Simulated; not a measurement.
A periodic cell of CaO (rock salt) whose third vector is tilted, so that it holds one planar fault; atoms relaxed along the normal.

```xyz
16
Lattice="4.8308 0.0000 0.0000 0.0000 3.4159 0.0000 0.0000 2.8466 13.6637" Properties=species:S:1:pos:R:3 pbc="T T T"
Ca     0.0000     0.0000    12.7040
O      2.4154     0.0000    12.6913
Ca     2.4154     1.7080     0.9596
O      0.0000     1.7080     0.9724
Ca     0.0000     0.0000     2.5924
O      2.4154     0.0000     2.5915
Ca     2.4154     1.7080     4.3052
O      0.0000     1.7080     4.3082
Ca     0.0000     0.0000     5.9839
O      2.4154     0.0000     5.9810
Ca     2.4154     1.7080     7.6798
O      0.0000     1.7080     7.6827
Ca     0.0000     0.0000     9.3585
O      2.4154     0.0000     9.3555
Ca     2.4154     1.7080    11.0713
O      0.0000     1.7080    11.0722
```

k-points: Γ-centred 6×8×2 mesh; occupations: Fermi-Dirac, 0.050 eV; spin polarisation not allowed. No spin-orbit coupling.

Question: By how much is the crystal slipped, and what fault energy does PBE give against the unslipped cell?

Answer: On the {110} plane the upper crystal moved by 10/12 of 1/2<110>, a shift of (0.00, 2.85) Å; the fault energy is 357 mJ/m² at the held height of the stack.
